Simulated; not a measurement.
## TiSi2: response to strain

Take TiSi$_{2}$ (space group Fddd, No. 70) as the base.

```yaml
crystal:
  lattice:
    - [0.00000, 4.13243, 4.28241]
    - [2.40310, 0.00000, 4.28241]
    - [2.40310, 4.13243, 0.00000]
  atoms:
    - { symbol: Si, position: [0.66301, 0.33699, 0.66301] }
    - { symbol: Si, position: [0.33699, 0.66301, 0.33699] }
    - { symbol: Si, position: [0.58699, 0.91301, 0.58699] }
    - { symbol: Si, position: [0.91301, 0.58699, 0.91301] }
    - { symbol: Ti, position: [0.00000, 0.00000, 0.00000] }
    - { symbol: Ti, position: [0.25000, 0.25000, 0.25000] }
```

Cartesian axes are those of the cell as printed.

Strains are applied to the cell and any free atomic positions relax; under biaxial strain the out-of-plane vector relaxes too; under stress the whole cell relaxes.

Level of theory: Kohn–Sham DFT with the PBE functional, run with PAW and 420 eV plane waves, spin-orbit coupling left out, earlier PAW set.

Notes on the quantities. energy relative to the base: free energy F; pressure: mean of the normal stresses, compression positive.

```tsv
case	energy relative to the base	pressure	volume per atom
base	0 meV/atom	0.0 GPa	14.18 Å³
biaxial strain −0.52 %, plane normal [001], relaxed out of plane	+0.8 meV/atom	1.2 GPa	14.05 Å³
isotropic strain −5.29 %	+191 meV/atom	33.1 GPa	12.04 Å³
isotropic strain +4.09 %	+83 meV/atom	-13.3 GPa	15.99 Å³
uniaxial strain ε_yy = −1.61 %	+3.9 meV/atom	2.1 GPa	13.95 Å³
uniaxial strain ε_zz = −0.66 %	+0.7 meV/atom	1.1 GPa	14.08 Å³
uniaxial strain ε_zz = +1.07 %	+2.0 meV/atom	-1.7 GPa	14.33 Å³
tensor shear ε_xz = +1.26 %	+2.9 meV/atom	0.1 GPa	14.17 Å³
tensor shear ε_xz = +3.30 %	+20 meV/atom	0.3 GPa	14.16 Å³
uniaxial stress, 2 GPa tension along x	+0.6 meV/atom	–	14.25 Å³
```

Without a gap, meshes like the base's 13×13×13 leave anisotropic stresses uncertain by several tenths of a GPa, and small strain energies with them. Stability under load was not tested beyond the relaxation. The final runs are not spin-polarised.
